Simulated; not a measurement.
A structure of Au-slab on TiB2(0001), Ti-ended-slab (a run towards one local minimum of the spacing) (layers strained to one cell) off equilibrium:

```xyz
11
Lattice="2.9882 0.0000 0.0000 -1.4941 2.5879 0.0000 0.0000 0.0000 33.7710" Properties=species:S:1:pos:R:3 pbc="T T T"
Ti     0.0000     0.0000     9.0000
Ti     0.0000     0.0000    12.2100
Ti     0.0000     0.0000    15.4200
B      0.0000     1.7252    10.6050
B      1.4941     0.8626    10.6050
B      0.0000     1.7252    13.8150
B      1.4941     0.8626    13.8150
Au     0.0000     1.7252    17.6700
Au     1.4941     0.8626    20.0371
Au     0.0000     0.0000    22.4043
Au     0.0000     1.7252    24.7714
```

These are PBE+D3(BJ) (plane waves to 420 eV, PAW) values and carry that method's errors. No spin–orbit coupling; the runs are not spin-polarised. Its k-point mesh 18×18×1, Fermi–Dirac width 0.05 eV. A dipole correction is on.

**Question.** What forces act on the atoms (eV/Å, in the order given)?

**Answer.** 
```csv
atom,Fx,Fy,Fz
Ti1,0.000,0.000,0.673
Ti2,0.000,0.000,0.086
Ti3,0.000,0.000,-0.159
B4,0.000,0.000,-0.339
B5,0.000,0.000,-0.303
B6,0.000,0.000,0.221
B7,0.000,0.000,0.399
Au8,0.000,0.000,-0.449
Au9,0.000,0.000,0.203
Au10,0.000,0.000,-0.136
Au11,0.000,0.000,-0.195
```
